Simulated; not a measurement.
Structures of equal composition on the (0001) surface of wurtzite GaN (Ga plane on top): 2x2 Si adatom at H3; 2x2 Si adatom at T4. The slabs share one bottom face, and each structure is named by its start. These are constructed structures in small cells; real faces may alloy, dewet or reconstruct in larger ones, and not all known structures of the face are among them. Slabs of about 14 Å, Fermi-Dirac smearing of 0.025 eV. Bottom of the slabs: H caps. Relaxed from the named starts with such symmetry as they have, on meshes of like density; energies extrapolated to zero smearing; spin only where a row says so; no spin-orbit coupling, no U. Brackets mark spin-polarised runs, whose order is one that fits the cell. Where a second, spin-polarised start was run, the lower counts.

These are PBE (plane waves to 420 eV, PAW) values and carry that method's errors.

Q: Put the candidates in order of energy per 1x1 cell, lowest first, for PBE.

A: 2x2 Si adatom at H3 (0.000 eV [spin, 1.0 μB a cell], gap 0.26 eV on the mesh), 2x2 Si adatom at T4 (0.075 eV [spin, 0.9 μB a cell], no gap on the mesh)
